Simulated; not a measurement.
Band offsets of AlP less Si at a (110) junction, both in the zinc blende type on the lattice of Si strained by -1 %, plain interfaces, from a 7/7 superlattice relaxed at PBE. Every level ran on that geometry; hybrids on coarser meshes.

Values marked by level come from PBE (plane waves to 420 eV, PAW); HSE06 (plane waves to 420 eV, PAW). Geometries and values that name no level are of the first. Scalar-relativistic, without spin–orbit coupling; PBE gaps are too small against experiment. Its k-point mesh 6×5×1, Fermi–Dirac width 0.01 eV. HSE06 ran on meshes of its own (5×4×5, 5×3×1); its edges and gaps are taken over the mesh and over extra points off it, mostly where PBE has its edges.

```tsv
level	valence offset (eV)	conduction offset (eV)	alignment
PBE	-0.91	+0.03	–
HSE06 edges, PBE line-up	?	?	–
HSE06	?	?	–
```

Q: Complete the blanks.

A: 
- HSE06 edges, PBE line-up, valence offset (eV): -1.04
- HSE06 edges, PBE line-up, conduction offset (eV): +0.01
- HSE06, valence offset (eV): -1.04
- HSE06, conduction offset (eV): +0.02

Against the last row, PBE's valence offset differs by +0.13 eV and its conduction offset by +0.01 eV (PBE less that row).
